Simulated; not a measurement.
Output of an unnamed-code run (abridged):

```
WARN basis.ecutwfc = 420 eV, the default
WARN dft: RAYON_NUM_THREADS=1 ignored (pool sized by the plan → 1); use --threads N
Pseudopotentials: kind: paw
Pseudopotential: Co, paw, valence charge 17
Pseudopotential: Sb, paw, valence charge 15
Crystal: 16 atoms, lattice volume = 359.982 Å³
Basis set: ecut = 420 eV, 7011 PW (Γ), exchange–correlation on 108×108×108 points (8 copies of the dense FFT grid, shifted against one another)
Bands: 149, of which v1, the nominal top of the filled ones, is band 124 counted from 1 (123 counted from 0)
Symmetry: 24 space group operations
Space group: Im-3 (ITA 204), of the structure as read, at distance tolerance 7.1e-5 Å
k-points: 4 of 27
Initial density: superposition of atomic densities (chi_scale 0.1, normalization cell, long waves kept (reshape's long-wave potential 0.01 eV rms))
Initial wavefunctions: pseudopotential atomic-orbital guess
Eigensolver: davidson
Functional: x = pbe(κ = 0.804, μ = 0.2195149727645171), c = pbe(β = 0.06672455060314922)
SCF iter   1: F=—  HF=-98346.150182 eV  |F-HF|=—  |Δ(HF+E_count)|=         —  Δρ=2.24e-1  dr2=1.97e2  ethr=3.10e-3  ⟨swp⟩=6.5  Hψ=2304  notcnv=0
all-band conjugate gradients solve this SCF's bands
preconditioner: auto → LDOS
SCF iter   2: F=—  HF=-98411.297063 eV  |F-HF|=—  |Δ(HF+E_count)|=    6.51e1  Δρ=6.29e-1  dr2=1.25e3  ethr=3.10e-3  ⟨swp⟩=7.8  Hψ=1667  notcnv=0  defer=57  recentre
SCF iter   3: F=—  HF=-98326.505188 eV  |F-HF|=—  |Δ(HF+E_count)|=    8.48e1  Δρ=1.08e-1  dr2=4.76e1  ethr=3.10e-3  ⟨swp⟩=4.0  Hψ=1424  notcnv=0  defer=59
SCF iter   4: F=—  HF=-98322.459643 eV  |F-HF|=—  |Δ(HF+E_count)|=    4.05e0  Δρ=4.44e-2  dr2=6.30e0  ethr=3.10e-3  ⟨swp⟩=3.0  Hψ=890  notcnv=0  defer=64
SCF iter   5: F=—  HF=-98322.112982 eV  |F-HF|=—  |Δ(HF+E_count)|=   3.47e-1  Δρ=8.62e-3  dr2=4.00e-1  ethr=2.54e-3  ⟨swp⟩=2.2  Hψ=729  notcnv=0  defer=59
SCF iter   6: F=—  HF=-98322.081636 eV  |F-HF|=—  |Δ(HF+E_count)|=   3.13e-2  Δρ=3.39e-3  dr2=7.15e-2  ethr=1.61e-4  ⟨swp⟩=2.0  Hψ=702  notcnv=0  defer=59
SCF iter   7: F=—  HF=-98322.073935 eV  |F-HF|=—  |Δ(HF+E_count)|=   7.70e-3  Δρ=1.16e-3  dr2=8.94e-3  ethr=2.88e-5  ⟨swp⟩=1.2  Hψ=538  notcnv=0  defer=59
SCF iter   8: F=—  HF=-98322.072865 eV  |F-HF|=—  |Δ(HF+E_count)|=   1.07e-3  Δρ=1.64e-4  dr2=9.96e-5  ethr=3.61e-6  ⟨swp⟩=2.0  Hψ=700  notcnv=0  defer=59
SCF iter   9: F=—  HF=-98322.072792 eV  |F-HF|=—  |Δ(HF+E_count)|=   7.29e-5  Δρ=5.40e-5  dr2=1.23e-5  ethr=4.01e-8  ⟨swp⟩=2.0  Hψ=625  notcnv=0  defer=59
SCF iter  10: F=—  HF=-98322.072795 eV  |F-HF|=—  |Δ(HF+E_count)|=   2.35e-6  Δρ=5.56e-5  dr2=1.15e-5  ethr=4.95e-9  ⟨swp⟩=2.0  Hψ=647  notcnv=0  defer=59
SCF iter  11: F=—  HF=-98322.072794 eV  |F-HF|=—  |Δ(HF+E_count)|=   7.16e-7  Δρ=1.25e-5  dr2=5.46e-7  ethr=4.65e-9  ⟨swp⟩=2.0  Hψ=635  notcnv=0  defer=59
SCF iter  12: F=-98322.072794 eV  HF=-98322.072794 eV  |F-HF|=1.97e-8  |Δ(HF+E_count)|=   3.33e-8  Δρ=2.45e-6  dr2=2.24e-8  ethr=4.03e-11  ⟨swp⟩=12.5  Hψ=2756  notcnv=0
SCF 1 converged in 12 iterations: F = -98322.072794 eV  dr2 = 2.24e-8
SCF converged after 12 iterations
Free energy (F): -98322.072794 eV
Harris-Foulkes:  -98322.072794 eV  (|F-HF|=1.97e-8)
Internal energy: -98322.060905 eV  (E = F + TS)
E sigma→0 (E₀):  -98322.066849 eV
Entropy (-TS):   -0.011889 eV (-0.743 meV/atom)
Fermi energy:    12.785972 eV
--- Per-component energies (eV) ---
  E_band       = -2883.670465
  E_kinetic    = 3156.535095
  E_local      = -33931.954626  (includes V_loc(G=0)·N_el)
  E_nonlocal   = 6441.854423
  E_hartree    = 14795.772431
  E_xc         = -1561.575877
  E_vxc        = -1574.640758  (∫ρ·V_xc dr)
  E_paw        = -60846.944553  (= ΣΔE_a)
  E_vpaw       = -6567.033505  (= ΣTr[D̂ρ^β])
  E_aug_tail   = 0.001649  (compensation charges beyond the density's cutoff)
  E_ewald      = -26375.749447
  E_smearing   = -0.011889  (= −TS)
  E_closure    = 0.000000  (closes the sum)
  Σ components = -98322.072794   (vs F -98322.072794, Δ=0.00e0)
--- Forces (eV/Å), atoms counted from 1 ---
  atom   1  Co     0.00000000    -0.00000000     0.00000000
  atom   2  Co     0.00000000    -0.00000000     0.00000000
  atom   3  Co     0.00000000    -0.00000000    -0.00000000
  atom   4  Co     0.00000000    -0.00000000     0.00000000
  atom   5  Sb    -0.03584139     0.00000000    -0.06338773
  atom   6  Sb     0.03584139     0.00000000     0.06338773
  atom   7  Sb     0.03584139    -0.00000000    -0.06338773
  atom   8  Sb    -0.03584139     0.00000000     0.06338773
  atom   9  Sb    -0.06338773    -0.03584139    -0.00000000
  atom  10  Sb     0.06338773     0.03584139    -0.00000000
  atom  11  Sb    -0.06338773     0.03584139     0.00000000
  atom  12  Sb     0.06338773    -0.03584139     0.00000000
  atom  13  Sb    -0.00000000    -0.06338773    -0.03584139
  atom  14  Sb    -0.00000000     0.06338773     0.03584139
  atom  15  Sb     0.00000000    -0.06338773     0.03584139
  atom  16  Sb     0.00000000     0.06338773    -0.03584139
  max |Σ_I F_I| component: 5.55e-17 eV/Å
--- Stress (GPa, compression-positive) ---
        4.979343      -0.000000       0.000000
       -0.000000       4.979343       0.000000
        0.000000      -0.000000       4.979343
  P = ⅓ Tr σ = 4.9793 GPa (49.793 kbar)
  The stress holds the Pulay correction. Without it, at fixed plane waves, as pw.x and ABINIT print it: P = 4.9427 GPa
--- Band table (eV) ---
  k-point 0: bands = ["-82.0200", "-82.0199", "-82.0199", "-82.0199", "-45.3777", "-45.3777", "-45.3777", "-45.3774", "-45.3774", "-45.3774", "-45.3773", "-45.3773", "-45.2570", "-45.2570", "-45.2570", "-45.2569", "-16.4160", "-16.4160", "-16.3951", [...]
  k-point 1: bands = ["-82.0200", "-82.0199", "-82.0199", "-82.0199", "-45.3776", "-45.3776", "-45.3776", "-45.3775", "-45.3775", "-45.3774", "-45.3774", "-45.3773", "-45.2570", "-45.2570", "-45.2570", "-45.2569", "-16.4167", "-16.4122", "-16.4000", [...]
  k-point 2: bands = ["-82.0199", "-82.0199", "-82.0199", "-82.0199", "-45.3776", "-45.3776", "-45.3775", "-45.3775", "-45.3775", "-45.3774", "-45.3774", "-45.3774", "-45.2570", "-45.2570", "-45.2570", "-45.2570", "-16.4178", "-16.4060", "-16.4060", [...]
  k-point 3: bands = ["-82.0199", "-82.0199", "-82.0199", "-82.0199", "-45.3777", "-45.3776", "-45.3776", "-45.3776", "-45.3775", "-45.3774", "-45.3774", "-45.3773", "-45.2571", "-45.2570", "-45.2570", "-45.2569", "-16.4232", "-16.4046", "-16.3998", [...]
```

The structure:

```
CELL_PARAMETERS angstrom
     -4.48133     4.48133     4.48133
      4.48133    -4.48133     4.48133
      4.48133     4.48133    -4.48133
ATOMIC_POSITIONS crystal
  Co 0.00000 0.00000 0.50000
  Co 0.50000 0.50000 0.50000
  Co 0.00000 0.50000 0.00000
  Co 0.50000 0.00000 0.00000
  Sb 0.84126 0.17511 0.33385
  Sb 0.15874 0.82489 0.66615
  Sb 0.84126 0.50741 0.66615
  Sb 0.15874 0.49259 0.33385
  Sb 0.33385 0.84126 0.17511
  Sb 0.66615 0.15874 0.82489
  Sb 0.66615 0.84126 0.50741
  Sb 0.33385 0.15874 0.49259
  Sb 0.17511 0.33385 0.84126
  Sb 0.82489 0.66615 0.15874
  Sb 0.50741 0.66615 0.84126
  Sb 0.49259 0.33385 0.15874
```

Question: Reconstruct the input of this run.

Answer: Other spellings and defaults could give the same log, and not every line can be read from it. The input that was run (DFT, PBE, plane waves, PAW files):

Unnamed-code input:
```yaml
# CoSb3
crystal:
  lattice:
    - [-4.48132900, 4.48132900, 4.48132900]
    - [4.48132900, -4.48132900, 4.48132900]
    - [4.48132900, 4.48132900, -4.48132900]
  atoms:
    - { symbol: Co, position_ang: [2.24066450, 2.24066450, -2.24066450] }
    - { symbol: Co, position_ang: [2.24066450, 2.24066450, 2.24066450] }
    - { symbol: Co, position_ang: [2.24066450, -2.24066450, 2.24066450] }
    - { symbol: Co, position_ang: [-2.24066450, 2.24066450, 2.24066450] }
    - { symbol: Sb, position_ang: [-1.48914563, 4.48132900, 3.05859667] }
    - { symbol: Sb, position_ang: [5.97047463, 0.00000000, 1.42273233] }
    - { symbol: Sb, position_ang: [1.48914563, 4.48132900, 3.05859667] }
    - { symbol: Sb, position_ang: [2.99218337, -0.00000000, 1.42273233] }
    - { symbol: Sb, position_ang: [3.05859667, -1.48914563, 4.48132900] }
    - { symbol: Sb, position_ang: [1.42273233, 5.97047463, -0.00000000] }
    - { symbol: Sb, position_ang: [3.05859667, 1.48914563, 4.48132900] }
    - { symbol: Sb, position_ang: [1.42273233, 2.99218337, -0.00000000] }
    - { symbol: Sb, position_ang: [4.48132900, 3.05859667, -1.48914563] }
    - { symbol: Sb, position_ang: [0.00000000, 1.42273233, 5.97047463] }
    - { symbol: Sb, position_ang: [4.48132900, 3.05859667, 1.48914563] }
    - { symbol: Sb, position_ang: [0.00000000, 1.42273233, 2.99218337] }
kpoints:
  mp_grid: { grid: [3, 3, 3] }
hamiltonian:
  xc: pbe
  pseudopotentials: { paw: { folder: ./paw }, kind: paw }
scf:
  occupations: { method: gaussian, width: 0.0147 Ry }
output:
  forces: true
  eigenvalues: true
  stress: true
```

The starting cell comes from a database of computed structures (which also holds hypothetical and non-ambient phases and stackings), without a prior relaxation at this level. Its lattice was rescaled by a random factor within 2.5 % of one. Spin-orbit coupling is off. Spin polarisation is off. With a pressure of about 5 GPa the cell is away from its equilibrium volume at this level. The unnamed code's pressure includes its estimate of the finite-basis (Pulay) stress.

The unnamed code is an electronic-structure program.
